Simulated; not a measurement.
Response to strain in InAs

Start from InAs in the zinc blende structure (space group F-43m, No. 216; a = 6.087 Å). Axes: x, y, z lie along the cube axes.

Strains are applied to the cell and any free atomic positions relax; under biaxial strain the out-of-plane vector relaxes too.

Level of theory: DFT with PBEsol, PAW potentials and a 420 eV plane-wave cutoff, no spin-orbit coupling.

Candidates:
(a) biaxial strain −2.50 %, plane normal [111], relaxed out of plane
(b) biaxial strain +1.25 %, plane normal [111], relaxed out of plane
(c) biaxial strain −0.42 %, plane normal [111], relaxed out of plane
(d) biaxial strain −0.83 %, plane normal [111], relaxed out of plane

Notes on the quantities. energy relative to the base: free energy F.

### Question
Order them by energy relative to the base, lowest first.

### Answer
(c) biaxial strain −0.42 %, plane normal [111], relaxed out of plane (+0.4 meV/atom), (d) biaxial strain −0.83 %, plane normal [111], relaxed out of plane (+1.4 meV/atom), (b) biaxial strain +1.25 %, plane normal [111], relaxed out of plane (+3.1 meV/atom), (a) biaxial strain −2.50 %, plane normal [111], relaxed out of plane (+13 meV/atom)

The mesh was chosen for an insulator and is coarse for the gapless case. No phonon test of stability was made. The final runs are not spin-polarised.
